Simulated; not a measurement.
For CdI₂ (P3m1, No. 156, 9 atoms in the cell; start mp-570437; a measured phase of this formula has another space group), LDA (PAW) gives:

```
Quantity                Value
-------------------  --------
lattice constant a    4.164 Å
lattice parameter c  19.971 Å
```

Question: What does PBE (plane waves, PAW) give for the same quantities?

Answer: 
- lattice constant a: 4.330 Å (goes up by 4.0 %)
- lattice parameter c: 23.223 Å (goes up by 16 %)

Changes are worked out from the printed values.

Unless a cell is named, each level is at its own relaxed cell (LDA 33.32, PBE 41.89 Å³/atom).

Caveats: the relaxation could not lower the start's symmetry, so the cell can be a saddle point above a distorted one (LDA, PBE). The program's density-functional and Hartree–Fock values are scalar-relativistic unless marked +SOC, with PAW data made under PBE.

A start named mp-… is a Materials Project structure, which need not be a measured phase.
